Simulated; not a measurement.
Start from SnTe in the rock salt structure (space group Fm-3m, No. 225; a = 6.409 Å). Axes: x, y, z lie along the cube axes.

(Cell as relaxed with PBE.)

Levels (PAW, earlier PAW set): PBE (420 eV, spin-orbit coupling left out); r2SCAN (500 eV, no SOC).

Each level relaxes its own structure.

```json
[
 {"base": "volume per atom", "PBE": "32.91 Å³", "r2SCAN": "32.33 Å³"},
 {"base": "lattice parameter a", "PBE": "6.409 Å", "r2SCAN": "6.371 Å"},
 {"base": "band gap", "PBE": "0.05 eV", "r2SCAN": "0.13 eV"}
]
```

Now apply this change: uniaxial stress, 1 GPa compression along z; all other stress components relax to zero.

| quantity | PBE | r2SCAN |
|---|---|---|
| energy relative to the base (free energy F) | +0.8 meV/atom | +0.8 meV/atom |
| band gap | zero | 0.10 eV |
| shortest interatomic distance | 3.178 Å | 3.162 Å |

They disagree on the band gap; PBE's shortest interatomic distance lies 0.0168 Å above r2SCAN's (0.5 %); the two agree on the energy relative to the base. Neither level is exact; r2SCAN is the comparison here, not a measurement.

With Te present, leaving out spin-orbit coupling can change the band edges. Load acts through the strain it causes; cell and atoms are relaxed under it. Stability under load was not tested beyond the relaxation. The final runs are not spin-polarised. Gaps under 0.05 eV, about the width of the smearing, are given as zero. A zero or small gap of SnTe can be the functional's error rather than a property of the material.
